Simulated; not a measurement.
## A computed series for Al2O3: response to strain

Consider Al₂O₃ in the corundum structure (space group R-3c, No. 167; a = 4.8088 Å, c = 13.1238 Å (hexagonal axes)).

Strains are applied to the cell and any free atomic positions relax.

Calculations: PBE (PAW, no spin-orbit coupling).

Computed cases, in order: the unstrained base; isotropic strain +0.75 %; isotropic strain +1.50 %; isotropic strain +2.25 %; isotropic strain +3.00 %.

Q: Between which two neighbouring cases does the gap turn between direct and indirect?

A: Between isotropic strain +0.75 % (5.58 eV, direct at Γ) and isotropic strain +1.50 % (5.31 eV, indirect, Γ–S₀ (25 % along) → Γ). The whole series: the unstrained base: 5.85 eV, direct at Γ; isotropic strain +0.75 %: 5.58 eV, direct at Γ; isotropic strain +1.50 %: 5.31 eV, indirect, Γ–S₀ (25 % along) → Γ; isotropic strain +2.25 %: 5.04 eV, indirect, Γ–S₀ (25 % along) → Γ; isotropic strain +3.00 %: 4.78 eV, indirect, Γ–S₀ (25 % along) → Γ.

The top valence band of corundum is nearly flat around Γ, so the direct and indirect gaps lie very close together, and the strain at which they swap depends on small energy differences and on how finely the bands are sampled.

Stability against distortions was not tested.
